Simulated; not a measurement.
# Carrier doping in MgO

Take MgO in the rock salt structure (space group Fm-3m, No. 225; a = 4.2141 Å) as the base.

Carriers are added at fixed cell with a uniform background; the Fermi–Dirac width is that of 300 K.

Computed with PBEsol, no SOC, without spin polarisation; magnetism of the holes in the O 2p bands was not tested.

Candidates:
(a) electrons 1.0×10^22 cm⁻³
(b) electrons 7.0×10^21 cm⁻³
(c) holes 7.0×10^21 cm⁻³
(d) holes 2.0×10^22 cm⁻³

Before the change:

| Item | Result |
|---|---|
| Gap between the host's bands | 4.62 eV |

Order them by gap between the host's bands, highest first.

(d) holes 2.0×10^22 cm⁻³ (5.31 eV), (c) holes 7.0×10^21 cm⁻³ (4.86 eV), (b) electrons 7.0×10^21 cm⁻³ (4.48 eV), (a) electrons 1.0×10^22 cm⁻³ (4.43 eV)

Carriers are added with a uniform compensating background; total energy and stress of such cells depend on the potential's zero and are not compared; many-body gap narrowing is missing at this level. Stability against distortions was not tested.
